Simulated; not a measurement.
The structure below was relaxed with Kohn–Sham DFT with the r2SCAN functional, run with PAW and 500 eV plane waves, no spin-orbit coupling.

Space group Fm-3m (No. 225); a = b = c = 3.800 Å, α = β = γ = 90.00°

| atom | site | symmetry | x | y | z |
|---|---|---|---|---|---|
| Rh | 4a | m-3m | 0.0000 | 0.0000 | 0.0000 |

Write out a cell with all atoms.


```xyz
4
Lattice="3.8000 0.0000 0.0000 0.0000 3.8000 0.0000 0.0000 0.0000 3.8000" Properties=species:S:1:pos:R:3 pbc="T T T"
Rh     0.0000     0.0000     0.0000
Rh     0.0000     1.9000     1.9000
Rh     1.9000     0.0000     1.9000
Rh     1.9000     1.9000     0.0000
```
This is the conventional cell.

No symmetry-breaking start was tried, so stability is untested. No spin polarisation for Rh.
